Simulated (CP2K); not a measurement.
```xyz
4
Lattice="2.8724 0.0000 0.0000 -2.8724 2.8724 0.0000 0.0000 0.0000 26.0933" Properties=species:S:1:pos:R:3 pbc="T T T"
Al     0.0000     0.0000    12.0311
Al    -1.4362     1.4362    10.0000
Al     0.0000     0.0000    16.0933
Al    -1.4362     1.4362    14.0622
```

Computed with PBEsol, GPW, DZVP-MOLOPT-SR-GTH basis, GTH-PBE potentials (GTH_POTENTIALS) (CP2K).

The set-up and first iterations of a CP2K log for the (001) slab of Al (cut from a parent of space group no. 225; 4 atoms in the cell):

```
 GLOBAL| Method name                                                        CP2K
 GLOBAL| Project name                                                        run
 GLOBAL| Run type                                                   ENERGY_FORCE

 CELL| Volume [angstrom^3]:                                           215.283584
 CELL| Vector a [angstrom]:       2.872     0.000     0.000   |a| =     2.872374
 CELL| Vector b [angstrom]:      -2.872     2.872     0.000   |b| =     4.062150
 CELL| Vector c [angstrom]:       0.000     0.000    26.093   |c| =    26.093296
 CELL| Angle (b,c), alpha [degree]:                                    90.000000
 CELL| Angle (a,c), beta  [degree]:                                    90.000000
 CELL| Angle (a,b), gamma [degree]:                                   135.000000
 CELL| Numerically orthorhombic:                                              NO
   [... lines left out ...]
 BRILLOUIN| K-point symmetry accuracy                               0.100000E-05
 BRILLOUIN| K-Point point group symmetrization                               OFF
 BRILLOUIN| Wavefunction type                                            COMPLEX
 BRILLOUIN| List of Kpoints [2 Pi/Bohr]                                       25
 BRILLOUIN| Number           Weight            X              Y              Z
 BRILLOUIN|     1           0.04082       -0.42857       -0.42857        0.00000
 BRILLOUIN|     2           0.04082       -0.42857       -0.28571        0.00000
 BRILLOUIN|     3           0.04082       -0.42857       -0.14286        0.00000
   [... 22 lines left out ...]
 *******************************************************************************

 Extrapolation method: initial_guess

 Re-scaling the density matrix to get the right number of electrons
                  # Electrons              Trace(P)               Scaling factor
                           12                12.000                        1.000

 Number of electrons:                                                         12
 Number of occupied orbitals:                                                  6
 Number of molecular orbitals:                                                10

 Number of orbital functions:                                                 52
 Number of independent orbital functions:                                     52
 SCF WAVEFUNCTION OPTIMIZATION

  Step     Update method      Time    Convergence         Total energy    Change
     1 NoMix/Diag. 0.20E+00      -     0.78720289        -8.6327938424 -8.63E+00
     2 Broy./Diag. 0.20E+00      -     0.03614232        -8.4767973457  1.56E-01
     3 Broy./Diag. 0.20E+00      -     0.04300866        -8.3599323187  1.17E-01
     4 Broy./Diag. 0.20E+00      -     0.01393636        -8.2890019404  7.09E-02
     5 Broy./Diag. 0.20E+00      -     0.01259535        -8.2549805381  3.40E-02
     6 Broy./Diag. 0.20E+00      -     0.00640508        -8.2430745868  1.19E-02
```

Task: The input sets EPS_SCF to 1e-6 and MAX_SCF to 100. How does the run end?

Result: The run ended unconverged after 100 iterations. It gives no final result for the task that was set. The log goes on:

```
   [... 90 lines left out ...]
    97 Broy./Diag. 0.20E+00      -     0.00000112        -8.2392536322  7.37E-09
    98 Broy./Diag. 0.20E+00      -     0.00000366        -8.2392536398 -7.58E-09
    99 Broy./Diag. 0.20E+00      -     0.00000471        -8.2392536567 -1.69E-08
   100 Broy./Diag. 0.20E+00      -     0.00000407        -8.2392536653 -8.59E-09
  Leaving inner SCF loop after reaching   100 steps.

  Total dipole moment perpendicular to
  the slab [electrons-Angstroem]:              -0.0000052882

  Overlap energy of the core charge distribution:               0.00000000000000
  Self energy of the core charge distribution:                -22.56758334191025
  Core Hamiltonian energy:                                      4.55790419518295
  Hartree energy:                                              12.85365159186696
  Exchange-correlation energy:                                 -3.08276910833602
  Smearing free energy correction:                             -0.00045700208583
  Fermi energy:                                                -0.03589470771713

  Total energy:                                                -8.23925366527347
  Total energy (extrapolated to sigma->0):                     -8.23902516423055

 *******************************************************************************
   [... lines left out ...]
 * /| |                                                                        *
 * / \                                                            qs_scf.F:702 *
 *******************************************************************************

 ===== Routine Calling Stack =====

            4 scf_env_do_scf
            3 qs_energies
            2 qs_forces
            1 CP2K
Abort(1) on node 0 (rank 0 in comm 0): application called MPI_Abort(MPI_COMM_WORLD, 1) - process 0
```

The starting cell has typed, rounded lattice constants, without a prior relaxation at this level. The slab is cut from that crystal, and its faces are unrelaxed. Its lattice was rescaled by up to half a per cent. Values carry the incompleteness of an atom-centred basis. The potentials were made for another functional than the one used.

The run was DFT PBEsol, GPW, DZVP-MOLOPT-SR-GTH basis, GTH-PBE potentials (GTH_POTENTIALS). Main settings of its input:

| setting | value |
|---|---|
| CUTOFF | 400 Ry |
| REL_CUTOFF | 50 Ry |
| SMEAR/METHOD | GAUSSIAN |
| SIGMA | 0.1 eV |
| KPOINTS/SCHEME | MONKHORST-PACK 7 7 1 |
| XC_FUNCTIONAL | PBE:PBESOL |
| Al/BASIS_SET | DZVP-MOLOPT-SR-GTH |
| Al/POTENTIAL | GTH-PBE-q3 |
| SURFACE_DIPOLE_CORRECTION | T |
| METHOD | GPW |
| EPS_DEFAULT | 1e-10 |
| NGRIDS | 4 |
